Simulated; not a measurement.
Base system: Cs in the bcc (W type) structure (space group Im-3m, No. 229; a = 6.161 Å; relaxed with 0.1 eV smearing). Axes: x, y, z lie along the cube axes.

All numbers come from PBE (plane waves to 420 eV, PAW, no spin-orbit coupling).

It is then changed as follows: compressive biaxial strain of 1.67 % in the plane normal to [111], as in epitaxy on a mismatched substrate; the out-of-plane cell vector and the atoms relax.

Problem. What does the calculation give for the ratio −ε⊥/ε∥ after the change?

Solution. The ratio −ε⊥/ε∥ comes out as 0.50.

No phonon test of stability was made. All final runs are without spin polarisation.

The program is a code for electronic structure.
